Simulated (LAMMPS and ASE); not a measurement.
Interatomic potentials scored against PBE on 6 thermal frames of a melt or glass made from In (bct), 64 atoms, from CHGNet MD at 460 K and 0 GPa (started from the melt; by its diffusion the run was liquid).

Reference: DFT, PBE, plane waves, the unnamed code's default PAW set, run with the unnamed code at one k-point, whose own sampling error enters the misses (most for metals); rms force 0.50 eV/Å, static pressure 0.7 GPa, which carries the basis error of a finite cutoff. Potentials ran in LAMMPS and ASE. The frames were drawn by MD with CHGNet 0.3.0, so they lie where that potential goes, which can favour it. The MPtrj networks were trained on PBE and PBE+U, and their training set holds relaxations of crystals, many of these compositions among them. Potentials trained on another functional, or fitted to measurement, also carry the gap between that and the reference.

- CHGNet 0.3.0: CHGNet 0.3.0, trained on MPtrj (PBE and PBE+U)
- fitted Lennard-Jones: Lennard-Jones 12-6 pair potential, with sigma and epsilon fitted to these very forces
- SevenNet-0: SevenNet-0, trained on MPtrj
- SNAP InP_JCPA2020.snap: classical MD, LAMMPS pair style snap, file InP_JCPA2020.snap (outside the ground it was made for)
- CHGNet r2SCAN: CHGNet transfer-learned on r2SCAN data
- SevenNet-l3i5: SevenNet-l3i5, trained on MPtrj

| potential | force RMSE (eV/Å) | RMSE over rms force | force correlation | relative energy RMSE (meV/atom) | static pressure miss (GPa) |
|---|---|---|---|---|---|
| CHGNet 0.3.0 | 0.33 | 0.65 | (withheld) | 8.7 | -0.9 |
| fitted Lennard-Jones | 0.17 | 0.35 | 0.94 | 4.9 | +0.5 |
| SevenNet-0 | 0.092 | 0.18 | (withheld) | 1.9 | -0.4 |
| SNAP InP_JCPA2020.snap | 1.9 | 3.81 | 0.78 | 49 | -0.4 |
| CHGNet r2SCAN | 0.53 | 1.06 | -0.25 | 13 | (withheld) |
| SevenNet-l3i5 | 0.087 | 0.17 | 0.98 | 2.6 | -0.7 |

Fill in the missing entries.


- CHGNet 0.3.0, force correlation: 0.88
- CHGNet r2SCAN, static pressure miss (GPa): -1.9
- SevenNet-0, force correlation: 0.99
